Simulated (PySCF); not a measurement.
PySCF 2.14.0, CCSD(T) (frozen core)/cc-pvdz: Si(H)2(Me)2 (C[SiH2]C), 11 atoms. The geometry is a generated start, not checked to be a minimum at this level.

```yaml
task: ccsd(t)
basis: cc-pvdz
two_electron_scheme: exact four-centre integrals
frozen_core: true
mol.max_memory: 7000 MB
mf.init_guess: minao (default)
mf.DIIS: CDIIS (default)
mf.diis_space: 8 (default)
mf.conv_tol: 1e-09 (default)
basis functions (reference run): 86
```

```xyz
11

Si     0.0520    -0.5815    -0.4936
C      1.4669     0.6009    -0.0433
C     -1.5121    -0.0993     0.4698
H      0.4346    -1.9590    -0.1522
H     -0.2157    -0.4998    -1.9371
H      1.2186     1.6306    -0.2860
H      2.3742     0.3480    -0.5839
H      1.6971     0.5617     1.0181
H     -2.3407    -0.7553     0.2205
H     -1.8206     0.9179     0.2448
H     -1.3543    -0.1642     1.5430
```

Yardstick: the run with mycc.conv_tol = 1e-09 Hartree, mycc.conv_tol_normt = 1e-07, which is not proven converged either. One run each, on a shared machine, so no times are given.

Settings tried, all else as in the reference:
- mycc.conv_tol = 1e-05 Hartree, mycc.conv_tol_normt = 0.0001
- mycc.conv_tol = 1e-07 (default), mycc.conv_tol_normt = 1e-05 (default)
- mycc.conv_tol = 0.001 Hartree, mycc.conv_tol_normt = 0.01
- mycc.conv_tol = 0.0001 Hartree, mycc.conv_tol_normt = 0.001

Task: Which settings reproduce the reference to 0.10 meV/atom in energy?

Result: Within it: mycc.conv_tol = 1e-05 Hartree, mycc.conv_tol_normt = 0.0001; mycc.conv_tol = 1e-07 (default), mycc.conv_tol_normt = 1e-05 (default); mycc.conv_tol = 0.0001 Hartree, mycc.conv_tol_normt = 0.001. Outside: mycc.conv_tol = 0.001 Hartree, mycc.conv_tol_normt = 0.01.

| setting | CCSD iterations | energy against the reference |
|---|---|---|
| the reference | 14 | — |
| mycc.conv_tol = 1e-05 Hartree, mycc.conv_tol_normt = 0.0001 | 7 | −0.0012 meV/atom |
| mycc.conv_tol = 1e-07 (default), mycc.conv_tol_normt = 1e-05 (default) | 8 | −0.0012 meV/atom |
| mycc.conv_tol = 0.0001 Hartree, mycc.conv_tol_normt = 0.001 | 5 | +0.0072 meV/atom |
| mycc.conv_tol = 0.001 Hartree, mycc.conv_tol_normt = 0.01 | 4 | −0.20 meV/atom |

Total energies are compared; such shifts often cancel in part in energy differences. The tolerance is a choice made for this comparison.
